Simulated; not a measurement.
Spinel CdAl2O4, treated with PBE-D4 (PAW).

Run with plane-wave cutoff 520 eV, 8×8×8 k mesh, Fermi–Dirac smearing 0.01 eV, scalar-relativistic PAW data made under PBE.

Pressure at four volumes; x = ln(V/10.603 Å³). One pressure is withheld.

```
V (Å³/atom)        x  P (GPa)
-----------  -------  -------
10.179       -0.0408        ?
10.391       -0.0202     3.83
10.603        0.0000     0.00
11.027        0.0392    -6.56
```

Task: Pass a parabola P(x) through the three rows shown, estimate the bulk modulus and its pressure derivative near zero pressure, and predict the withheld pressure.

Result: Slopes between the rows: (0.00 − (3.83))/(0.0000 − (-0.0202)) = -189.60 and (-6.56 − (0.00))/(0.0392 − (0.0000)) = -167.35 GPa. Their difference over the span 0.0594 is c = 22.25/0.0594 = 374.6 GPa, so P(x) = 3.83 + (-189.60)(x − (-0.0202)) + 374.6 (x − (-0.0202))(x − (0.0000)). At the middle row B = −dP/dx = −[-189.60 + 374.6 × 0.0202] = 182.0 GPa, and B′ = dB/dP = 2c/B = 4.1. At x = -0.0408 the parabola gives 8.05 GPa; the run gives 8.09 GPa. The Birch–Murnaghan fit to the energies at all volumes has B0 = 182 GPa and B′ = 4.3.

The program is an electronic-structure code.
